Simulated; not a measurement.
**A computed series for TlBr: response to strain**

The parent structure is TlBr in the CsCl type structure (space group Pm-3m, No. 221; a = 3.915 Å). Axes: x, y, z lie along the cube axes.

Strains are applied to the cell and any free atomic positions relax; under biaxial strain the out-of-plane vector relaxes too.

Method: plane-wave PAW DFT at the PBEsol level (unnamed code 420 eV), scalar-relativistic without spin-orbit coupling.

| biaxial strain, plane normal [111], relaxed out of plane (%) | out-of-plane strain (%) |
|---|---|
| -2.5 | 3.23 |
| -2.08 | 2.55 |
| -1.67 | 1.95 |
| -1.25 | 1.36 |
| -0.83 | ? |
| -0.42 | 0.42 |
| 0 | 0.00 |

Fit ε⊥ = −νε + γε² (strains in %) to the rows shown and predict the withheld row.

Least squares on the printed values gives ν = 0.90 (the biaxial Poisson response) and γ = 0.155 (largest residual 0.01 %); this predicts 0.86 %, and the run gives 0.87 %, in agreement.

No phonon test of stability was made.
